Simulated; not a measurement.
Registries of PtSe2 on PtSe2 (PtSe2 octahedral (1T)); energies are over the lowest registry tried, which need not be among these:

A. antiparallel, shifted by (1/3,2/3); facing atoms over hollows or bridges
B. parallel, shifted by (2/3,1/3); facing Se atop Se
C. parallel, shifted by (1/3,2/3); facing atoms over hollows or bridges

Levels used, each named beside its values: PBE+D3(BJ) (plane waves to 420 eV, PAW); PBE (plane waves to 420 eV, PAW); r2SCAN (plane waves to 500 eV, PAW). Geometries and values that name no level are of the first. Spin–orbit coupling is left out; PBE gaps are too small against experiment. A dipole correction is on.

Order them by energy over the lowest registry, lowest first.

A (2.9 meV/Å²), C (7.5 meV/Å²), B (16.9 meV/Å²)
